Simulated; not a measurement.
Cl on the 1x1 (100) surface of rock-salt TiC (cut with top plane C + Ti), one in a 1x1 cell, energies for each (9.4 Å²). Energies are against ½ Cl2(g), without zero-point or thermal terms; each row is named by its start.

Level of theory: PBE (plane waves to 420 eV, PAW).

Slab: 9 atoms, 6.6 Å thick at the start under the adsorbate (thin: gaps and levels are the slab's own); k 10x10x1, smearing 0.1 eV, dipole-corrected; 4 atoms held, the rest relaxed; each run with such symmetry as its start has; no spin, no spin-orbit, no U, no dispersion correction.

A negative adsorption energy means that the adsorbate is more stable on the surface than in its reference. Heights count from the host atoms within 0.3 Å of the top one. "Bonded to" goes by a loose distance cutoff: in the top C row the 4 Ti are near neighbours, much farther off than in a true Ti–Cl bond.

```
starting site             E_ads (eV)  height (Å)  nearest host atom (Å)  bonded to  Δ work function (eV)  lateral drift (Å)
------------------------  ----------  ----------  ---------------------  ---------  --------------------  -----------------
top C                              …        2.01                 C 1.87   C + 4 Ti                 -0.29                0.0
top Ti                         -0.36        2.39                Ti 2.32         Ti                  2.61                0.0
hollow C-C-Ti-Ti               -0.35        2.07                Ti 2.51       2 Ti                  1.51                0.0
bridge C-Ti (span 2.2 Å)       -0.36           …                Ti 2.32         Ti                  2.61                1.1
```

### Question
Some entries are withheld; supply them.

### Answer

- top C, E_ads (eV): 0.02
- bridge C-Ti (span 2.2 Å), height (Å): 2.38
